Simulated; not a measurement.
One base run on CsPbI3 (Pm-3m, 5 atoms in the cell) and variants with one or two settings moved

```xyz
5
Lattice="6.1352 0.0000 0.0000 0.0000 6.1352 0.0000 0.0000 0.0000 6.1352" Properties=species:S:1:pos:R:3 pbc="T T T"
Cs     3.0676     3.0676     3.0676
Pb     0.0000     0.0000     0.0000
I      0.0000     0.0000     3.0676
I      3.0676     0.0000     0.0000
I      0.0000     3.0676     0.0000
```

Base run A: the program with PBE, self-consistent single point.

Its settings: kpoints.mp_grid.grid = 6 6 6; hamiltonian.xc = pbe; hamiltonian.pseudopotentials = {kind: paw} (the program's default PAW files); scf.occupations.method = fixed.

The starting cell comes from a database of computed structures (which also holds hypothetical and non-ambient phases and stackings), without a prior relaxation at this level. Its lattice was rescaled by a random factor within 2.5 % of one. Spin-orbit coupling is off. The program's pressure includes its estimate of the finite-basis (Pulay) stress.

ΔF is the free energy per atom less that of run A. A dash stands where there is no value to compare (another energy zero or no entropy term, no result, no spin, no clean gap, or a mesh too coarse for one). 

Run A gave: pressure (GPa) 2.49; gap on the mesh (eV) 1.07; k-points 20; valence electrons 74.

Runs:
- B: crystal.symmetry.detect: default → false
- C: kpoints.mp_grid.grid: 6 6 6 → 4 4 4; kpoints.mp_grid.shift: default → 0.5 0.5 0.5
- D: 2 x 2 x 1 supercell, mesh divided to match; kpoints.mp_grid.grid: 6 6 6 → 3 3 6
- E: scf.convergence.dr2_threshold: default (1e-07 eV) → 1e-12 eV
- F: scf.mixing.preconditioner: default (the program chose Resta) → kerker_dos
- G: scf.mixing.algorithm: default (the program chose MSR1) → broyden; scf.mixing.beta: default → 0.2

What does run C change against A?

The free energy drops by 12.6 meV/atom, the pressure goes from 2.49 to 2.31 GPa and the gap on the mesh goes from 1.07 to 2.88 eV. The band edges lie at the zone corner R, which the shifted mesh misses, so the wider gap is an artefact of sampling and not a change in the material's gap.

| run | ΔF (meV/atom) | pressure (GPa) | gap on the mesh (eV) | k-points | valence electrons |
|---|---|---|---|---|---|
| A | 0.00 | 2.49 | 1.07 | 20 | 74 |
| B | 0.00 | 2.49 | 1.07 | 112 | 74 |
| C | -12.6 | 2.31 | 2.88 | 4 | 74 |
| D | 0.00 | 2.49 | – | 12 | 296 |
| E | 0.00 | 2.49 | 1.07 | 20 | 74 |
| F | 0.00 | 2.49 | 1.07 | 20 | 74 |
| G | 0.00 | 2.49 | 1.07 | 20 | 74 |

Keys are those of the program.
